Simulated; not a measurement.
**Short convergence ladders for FeGe (P6mm, 6 atoms in the cell)**

```xyz
6
Lattice="4.9726 0.0000 0.0000 -2.4863 4.3064 0.0000 0.0000 0.0000 4.0952" Properties=species:S:1:pos:R:3 pbc="T T T"
Fe     2.4863     0.0000     0.0000
Fe     1.2432     2.1532     0.0000
Fe    -1.2432     2.1532     0.0000
Ge     0.0000     0.0000     0.0500
Ge     0.0000     2.8709     2.0476
Ge     2.4863     1.4355     2.0476
```
Moments meant for the start (each program seeds them in its own way; μB, in the order of the atoms Fe Fe Fe Ge Ge Ge): 4.0 4.0 4.0 0.0 0.0 0.0.

Base method: LDA (PW92), default PAW files made with PBE (plane waves).

Base settings: basis.ecutwfc = 420 eV; kpoints.mp_grid.grid = 5 5 5; hamiltonian.xc = lda; hamiltonian.pseudopotentials = {kind: paw} (the program's default PAW files); magnetization.spin_polarized = true; scf.occupations.method = fermi_dirac; scf.occupations.width = 0.1 eV.

The count of work is k-points × plane waves × bands × iterations; it is no time. Core times come from one kind of shared machine, to one figure; runs under 30 s give none.

**The k-point mesh at a smearing width of 0.02 eV**

In this ladder: scf.occupations.width = 0.02 eV.

Only quantities that move along the ladder and can be compared are tabulated.

| kpoints.mp_grid.grid | free energy less the last step's (meV/atom) | pressure (GPa) | largest difference of a force vector from the last step's (eV/Å) | net moment (μB/atom) | count of work / last | core time / last (rough) |
|---|---|---|---|---|---|---|
| 3 3 3 | 8.69 | -12.12 | 0.032 | 0.788 | 0.042 | – |
| 4 4 4 | 8.89 | -13.32 | 0.006 | 0.606 | 0.11 | – |
| 6 6 6 | -3.11 | -13.20 | 0.002 | 0.654 | 0.22 | 0.2 |
| 8 8 9 | 0.12 | -13.10 | 0.001 | 0.662 | 0.38 | 0.4 |
| 12 12 13 | 0.00 | -13.18 | 0.000 | 0.655 | 1.0 | 1 |

Coarsest kpoints.mp_grid.grid that holds the pressure within 0.5 GPa of the last step, with all finer ones: 4 4 4, at 0.11 of the last step's count of work; the step before is off by 1.1 GPa.

Coarsest kpoints.mp_grid.grid that holds the forces within 0.01 eV/Å of the last step, with all finer ones: 4 4 4, at 0.11 of the last step's count of work; the step before is off by 0.032 eV/Å.

Coarsest kpoints.mp_grid.grid that holds the net moment within 0.02 μB/atom of the last step, with all finer ones: 6 6 6, at 0.22 of the last step's count of work and about 0.2 of the last step's time; the step before is off by 0.050 μB/atom.

Two neighbours can agree and both be off: 3 3 3 and 4 4 4 differ by 0.20 meV/atom in the free energy, yet lie about 8.9 meV/atom from the last step.

**The width of Fermi-Dirac smearing**

In this ladder: kpoints.mp_grid.grid = 8 8 8.

Narrow widths need finer meshes than wide ones, so the last steps can hold mesh noise.

Only quantities that move along the ladder and can be compared are tabulated; pressure and forces are left out.

The magnetic state is not the same in all runs (site moments differ, or a search went on to a lower state), so steps between rows are not convergence errors alone.

| scf.occupations.width | free energy less the last step's (meV/atom) | energy extrapolated to zero width less the last step's (meV/atom) | net moment (μB/atom) | core time / last (rough) |
|---|---|---|---|---|
| 1 eV | -1510.85 | -141.22 | 0.000 | 1 |
| 0.5 eV | -393.75 | 6.13 | 0.000 | 1 |
| 0.3 eV | -121.59 | 8.84 | 0.512 | 1 |
| 0.1 eV | 0.00 | 0.00 | 0.636 | 1 |

Widest scf.occupations.width that holds the free energy within 5 meV/atom: not settled: the last two steps still differ by 120 meV/atom, over half the tolerance, so the ladder does not show it.

Widest scf.occupations.width that holds the energy extrapolated to zero width within 2 meV/atom: not settled: the last two steps still differ by 8.8 meV/atom, over half the tolerance, so the ladder does not show it.

Widest scf.occupations.width that holds the net moment within 0.05 μB/atom: not settled: the last two steps still differ by 0.12 μB/atom, over half the tolerance, so the ladder does not show it.

On the base run: the starting cell comes from a database of computed structures (which also holds hypothetical and non-ambient phases and stackings), without a prior relaxation at this level. Its lattice was rescaled by up to half a per cent. One atom was moved a little off its site on purpose. The magnetic order is ferromagnetic, as reached from the typed start. The known order of this kagome phase, with ferromagnetic layers that alternate along c, needs a cell doubled along c and was not run. In the base run, with a pressure of about -13 GPa the cell is away from its equilibrium volume at this level. The program's pressure includes its estimate of the finite-basis (Pulay) stress.

Left out of this page: 2 runs of the series outside the window shown, repeating another row's setting, or not comparable.

Keys are those of the program.
